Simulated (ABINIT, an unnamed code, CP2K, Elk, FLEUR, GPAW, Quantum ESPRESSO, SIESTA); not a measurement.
# a sheet of MgI₂ (3 atoms in the cell) computed with different codes at matched settings

Self-consistent single point, at a second geometry (lattice scaled in the plane by 0.98). First geometry:

```
MgI2
1.0
    4.20082     0.00000     0.00000
   -2.10041     3.63802     0.00000
    0.00000     0.00000    17.33512
Mg I
1 2
Direct
  0.00000   0.00000   0.50000
  0.33333   0.66667   0.59620
  0.66667   0.33333   0.40381
```

Shared settings, as the unnamed code writes them: kpoints.mp_grid.grid = 9 9 1; scf.occupations.method = gaussian; scf.occupations.width = 0.136 eV. Potentials and cutoffs stand in the table.

| code | model | ΔF from the first geometry (meV/atom) | largest force (eV/Å) | gap on the mesh (eV) | cutoff |
|---|---|---|---|---|---|
| FLEUR | PBE, all-electron FLAPW (FLEUR, film geometry), scalar-relativistic valence | 7.7 | – | 3.716 | Kmax 4.5 1/bohr |
| GPAW | PBE, GPAW PAW datasets PBE (gpaw-data 1.0.1) | 7.7 | 0.190 | – | 850 eV |
| ABINIT | PBE, norm-conserving pseudopotentials (PseudoDojo nc-sr-05 PBE standard) | 7.8 | 0.193 | 3.709 | 84 Ry |
| Quantum ESPRESSO | PBE, PseudoDojo standard norm-conserving (PBE) pseudopotentials | 7.8 | 0.193 | 3.709 | 85 Ry |
| CP2K | PBE, GPW, DZVP-MOLOPT-SR-GTH basis, GTH-PBE potentials (GTH_POTENTIALS) | 16.4 | 0.361 | 3.758 | grid 1000 Ry |
| Elk | PBE, all-electron FP-LAPW, Elk's shipped species files, default APW+lo basis | 8.8 | – | 3.606 | default |
| SIESTA | GGA PBE, numerical atomic orbitals DZP, PseudoDojo PBE standard norm-conserving potentials (rewritten from UPF to PSML) | -0.3 | 0.242 | 3.950 | grid 400 Ry |
| unnamed code | PBE, default PAW files | 7.6 | 0.187 | 3.718 | default |

A dash marks a value that a program does not give, or that is left out as unsure.

No gap is tabulated for GPAW: it is not read from that output, or partly filled or unconverged empty levels leave it unsure.

Gaps are read on the mesh.

On the unnamed code's run: spin-orbit coupling is off.

The spread over the programs that give each value: ΔF from the first geometry within 16.7 meV/atom; gap on the mesh within 0.344 eV.

CP2K and SIESTA use small atom-centred bases, whose incompleteness enters energy changes with the lattice, pressures, forces and empty levels differently from a plane-wave cutoff. FLEUR and Elk treat all electrons, but the usual bases taken here (sphere radii, linearisation, local orbitals, empty states) were not tested for convergence, so the values are no reference for the others. In the gap, SIESTA (by 0.241) lies more than 0.12 eV from the median of the plane-wave programs. In the force vectors, CP2K (by 0.170) lies more than 0.08 eV/Å from the median of the plane-wave programs.

The starting cell was generated: these elements placed on a structure prototype, without a prior relaxation; it need not be a known phase or ordering of this composition. Its lattice was rescaled in the plane by a random factor within 2.5 % of one. For this run, on top of that: lattice scaled in the plane by 0.98.

Keys are those of the unnamed code.
